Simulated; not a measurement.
Step 2 of the relaxation of F interstitial in anatase TiO2, charge +1: positions (Å) and forces (eV/Å). All values below come from PBE, PAW (plane waves to 420 eV). 2×2×2 shifted k-points, no spin polarisation. The relaxation began from the geometry relaxed at the charge before, with small random moves. Other starts of this defect can end lower.

```
109
Lattice="11.3963 0.0000 0.0000 0.0000 11.3963 0.0000 0.0000 0.0000 9.7007" Properties=species:S:1:pos:R:3:forces:R:3 pbc="T T T"
Ti    -0.0236     0.0356     0.0003    0.2790   -0.1356    0.4489
Ti    -0.0149     1.9342     2.4279    0.3030   -0.0755    0.0088
Ti     1.8684     0.1053     7.2565    0.2340   -0.2605    0.1211
Ti     1.9231     1.9335     4.8085    0.2902   -0.0971   -0.0476
O     -0.0165     0.0126     1.9579   -0.0088   -0.1065   -0.1664
O     -0.0493    -0.6447     7.5663    0.1082    0.4373   -0.0999
O     -0.0197     1.9423     0.5127   -0.0096   -0.0433   -0.1016
O      0.0053     1.9124     4.4350   -0.0025    0.0265    0.2275
O      1.7875     0.0146     5.2900    0.0441    0.0837   -0.0419
O      1.8925    -0.0437     9.2751   -0.3489    0.0351   -0.0861
O      1.9112     1.8837     2.8381   -0.2014    0.0640   -0.0439
O      2.1866     1.9344     6.7738   -0.0208    0.1379   -0.0005
Ti     0.0081     3.8226    -0.0209    0.0688    0.1657    0.1795
Ti     0.0062     5.7004     2.4161    0.0192    0.0631   -0.0126
Ti     1.9265     3.8331     7.2522    0.2313    0.0805    0.0702
Ti     1.8958     5.7104     4.8369    0.0751    0.1876   -0.1741
O      0.0111     3.8235     2.0178   -0.0308    0.0318   -0.0091
O      0.0201     3.8218     7.6670   -0.0733   -0.1405   -0.1232
O      0.0085     5.7024     0.4016   -0.0133   -0.0902   -0.0043
O     -0.0015     5.7057     4.4128    0.0294    0.0214    0.0242
O      1.8693     3.8185     5.2548   -0.0494   -0.1033   -0.1142
O      1.9018     3.7752     9.2489   -0.0473   -0.0108    0.0119
O      1.9027     5.7119     2.8332   -0.0532   -0.0090    0.0514
O      1.9106     5.7139     6.8366   -0.0112   -0.1408    0.0609
Ti    -0.0012     7.6239    -0.0186    0.0703   -0.0753   -0.0003
Ti     0.0078     9.4829     2.4017   -0.0159    0.0490   -0.1337
Ti     1.9051     7.6286     7.2614   -0.0027   -0.0693    0.0824
Ti     1.8950     9.5248     4.8280    0.1775   -0.1910   -0.0621
O      0.0085     7.6027     1.9839   -0.0068    0.0532   -0.0142
O     -0.0007     7.6270     7.6712   -0.0390   -0.0168   -0.0353
O     -0.0348     9.5025     0.4222   -0.0225    0.0669   -0.0927
O      0.0021     9.4664     4.3988   -0.1121    0.0528    0.1576
O      1.8820     7.6102     5.2610    0.0107    0.1409   -0.0332
O      1.8984     7.6226     9.2613   -0.0538   -0.0045   -0.0243
O      1.8958     9.5196     2.8245   -0.0214    0.0241    0.0131
O      1.9949     9.5051     6.8342   -0.0977    0.0297    0.1030
Ti     3.7804    -0.0071    -0.0103   -0.0168   -0.0081    0.2180
Ti     3.8075     1.8974     2.3970    0.0078    0.0164   -0.0185
Ti     5.6341    -0.0053     7.2505   -0.0553    0.0286   -0.0984
Ti     5.7141     1.8959     4.8363   -0.0406    0.0228   -0.0304
O      3.7990    -0.0004     1.9760    0.0070   -0.0356   -0.0386
O      3.7638    -0.0324     7.6750   -0.0816   -0.0091   -0.1300
O      3.7941     1.8964     0.3897   -0.0046   -0.0062   -0.0375
O      3.8153     1.8812     4.3853   -0.1464    0.0187    0.1016
O      5.6894    -0.0053     5.2578    0.0086   -0.0232    0.0533
O      5.6942     0.0085     9.2446    0.0727    0.0048   -0.0321
O      5.7022     1.9013     2.8214    0.1398   -0.0070   -0.0670
O      5.6780     1.8958     6.8440    0.0029   -0.0580    0.0620
Ti     3.8078     3.8043    -0.0139    0.0382   -0.0327    0.0770
Ti     3.7991     5.6963     2.4132    0.0440    0.0032   -0.0169
Ti     5.7000     3.8062     7.2619    0.0032   -0.0301   -0.0500
Ti     5.6968     5.6944     4.8299    0.0123   -0.0430   -0.0514
O      3.7965     3.7962     1.9873   -0.0108    0.0018   -0.0099
O      3.8196     3.8793     7.7010   -0.0423    0.0054   -0.0754
O      3.7929     5.6965     0.4120    0.0061    0.0512   -0.0341
O      3.7984     5.6922     4.4157   -0.0489    0.0041    0.0485
O      5.6994     3.7896     5.2599   -0.0076    0.0586    0.0093
O      5.7117     3.7862     9.2696   -0.0256   -0.0012    0.0330
O      5.6997     5.6917     2.8310   -0.0042    0.0061   -0.0210
O      5.7149     5.6989     6.8252    0.0108    0.0291    0.0689
Ti     3.8059     7.5953    -0.0157   -0.0336   -0.0168    0.1268
Ti     3.7979     9.4932     2.4046    0.0191   -0.0254   -0.0746
Ti     5.7030     7.5960     7.2531   -0.0873   -0.0164   -0.0021
Ti     5.6991     9.4901     4.8229   -0.0041    0.0279   -0.0004
O      3.7954     7.5968     1.9930   -0.0050    0.0383   -0.0017
O      3.8070     7.5733     7.6887   -0.0573    0.0354   -0.0982
O      3.8161     9.4924     0.4080    0.0003   -0.0120   -0.0272
O      3.7885     9.5178     4.4041   -0.0670    0.0168    0.0986
O      5.6919     7.5980     5.2503   -0.0039    0.0122    0.0108
O      5.6989     7.6052     9.2714    0.0907   -0.0251   -0.0579
O      5.6954     9.4991     2.8251   -0.0309    0.0104   -0.0218
O      5.6800     9.4912     6.8359    0.0105   -0.0093    0.0376
Ti     7.5902     0.0044    -0.0118   -0.2212   -0.0135    0.2207
Ti     7.5919     1.8996     2.4125   -0.2206    0.0924    0.0326
Ti     9.3664    -0.0346     7.2262    0.0477    0.2051   -0.0994
Ti     9.5273     1.8862     4.8156   -0.2969    0.0895    0.2614
O      7.6014    -0.0001     1.9710    0.0086    0.0261   -0.0681
O      7.5744    -0.0466     7.6519   -0.0464   -0.0354   -0.0333
O      7.6042     1.9004     0.3988    0.0196   -0.0915   -0.0130
O      7.5877     1.8826     4.4066    0.1667    0.0057    0.0187
O      9.5038    -0.0282     5.2438    0.0492    0.0967    0.0144
O      9.5018     0.0622     9.2038    0.1779    0.0191   -0.0535
O      9.4993     1.8862     2.8616   -0.0127    0.0256   -0.2463
O      9.4328     1.8829     6.8168   -0.0284   -0.0546   -0.0180
Ti     7.6037     3.7956    -0.0202   -0.0683    0.0578    0.0746
Ti     7.6031     5.6938     2.4069   -0.0882   -0.0003    0.0182
Ti     9.4913     3.7711     7.2552   -0.1740    0.0112   -0.0434
Ti     9.4926     5.6740     4.8249   -0.0753    0.1240   -0.1366
O      7.6176     3.7945     1.9887    0.0055   -0.0603   -0.0170
O      7.5998     3.8098     7.6842    0.1072   -0.0136   -0.0423
O      7.6071     5.6946     0.4093    0.0053   -0.0082   -0.0694
O      7.5971     5.6878     4.4094    0.0260    0.0171    0.0413
O      9.5034     3.7981     5.2461    0.0298   -0.2245    0.0570
O      9.5152     3.7819     9.2470   -0.0024   -0.0080   -0.0330
O      9.4946     5.7072     2.8302    0.0703    0.0002    0.0144
O      9.4960     5.6842     6.8426    0.0227   -0.0533    0.0385
Ti     7.5983     7.5940    -0.0147   -0.0689   -0.0295    0.1157
Ti     7.5889     9.4924     2.4039   -0.0209   -0.0638   -0.0106
Ti     9.4978     7.5516     7.2616    0.0580   -0.2124    0.0455
Ti     9.5140     9.4777     4.7973   -0.1999   -0.1874   -0.3280
O      7.5897     7.5991     1.9813    0.0100    0.0488   -0.0079
O      7.5899     7.5762     7.6843    0.1188    0.0596   -0.1003
O      7.6219     9.5044     0.3937   -0.0022    0.0230   -0.0471
O      7.5858     9.4885     4.3969    0.1856    0.0008    0.0918
O      9.5077     7.5779     5.2529   -0.0091    0.1775    0.0401
O      9.4971     7.5855     9.2564    0.0185    0.0044   -0.0376
O      9.4933     9.4952     2.8236    0.0290    0.0096    0.0565
O      9.3982     9.4634     6.8130    0.1629   -0.0170    0.2701
F      0.2340     1.2496     7.9571   -0.1812   -0.2349   -0.0968
```

The cell's energy here lies 0.50 eV above the relaxed end, reached after 13 steps.
